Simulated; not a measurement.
The reference is TiO2 in the rutile structure (space group P4_2/mnm, No. 136; a = 4.5912 Å, c = 2.9390 Å). Axes: x, y, z lie along a, b, c of the conventional cell.

All numbers come from PBEsol, PAW, 420 eV (spin-orbit coupling left out).

Strains are applied to the cell and any free atomic positions relax; under biaxial strain the out-of-plane vector relaxes too.

One change was made to it. Results:

```tsv
quantity	base	after
electron mass	0.54 mₑ along c, 1.1 mₑ across (at Γ)	0.54 mₑ out of plane, 1.1 mₑ in plane (at Γ)
valence-band top at Γ (three highest levels, from the VBM)	0.00, -0.45, -0.45 eV	0.00, -0.46, -0.46 eV
gap character	direct at Γ	direct at Γ
shortest interatomic distance	1.942 Å	1.942 Å
```

Problem. Which of these changes matches the shifts?
A) biaxial strain −3.00 %, plane normal [001], relaxed out of plane
B) biaxial strain −2.40 %, plane normal [001], relaxed out of plane
C) biaxial strain −0.60 %, plane normal [001], relaxed out of plane

Solution. C, biaxial strain −0.60 %, plane normal [001], relaxed out of plane. The shortest interatomic distance tells them apart: it stays at 1.942 Å here, but falls to 1.926 Å at −2.40 % and 1.915 Å at −3.00 %. The electron mass hardly changes in any of the three runs.

Effective masses come from finite differences of ±0.01 Å⁻¹. Stability against distortions was not tested. All final runs are without spin polarisation.
